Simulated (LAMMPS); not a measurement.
MD of HgTe (zinc blende) at zero pressure, 4096 atoms, as a liquid; each row is its own run.

Computed with classical MD, pair style sw, file CdTeZnSeHgS0.sw (LAMMPS).

```csv
T (K),D(Te) (cm²/s)
660,8.02e-6
860,2.44e-5
950,3.08e-5
1040,4.14e-5
1190,6.01e-5
1240,6.64e-5
1330,7.37e-5
1520,0.000105
```

Fit an Arrhenius law, ln y = a + b / x, to these rows (x is the first column, y the second) and predict the run at x = 760.

Least squares gives a = -7.2485 and b = -2951. The slope times kB gives an activation energy of 0.25 eV. At x = 760 the fit predicts 1.47e-5 cm²/s. The run itself gave (1.46 ± 0.03) × 10^-5 cm²/s, so the fit is 0.68 % high, within the run's error.

Caution: a run this short can hold a crystal over, or a liquid under, the potential's own melting point, which these runs don't give.

Caution: the real compound melts congruently only under the pressure of its own vapour and loses its more volatile element when open.

Errors of D are the spread over four groups of atoms in one short run; a floor of about 5 %, a picked value, is safer.
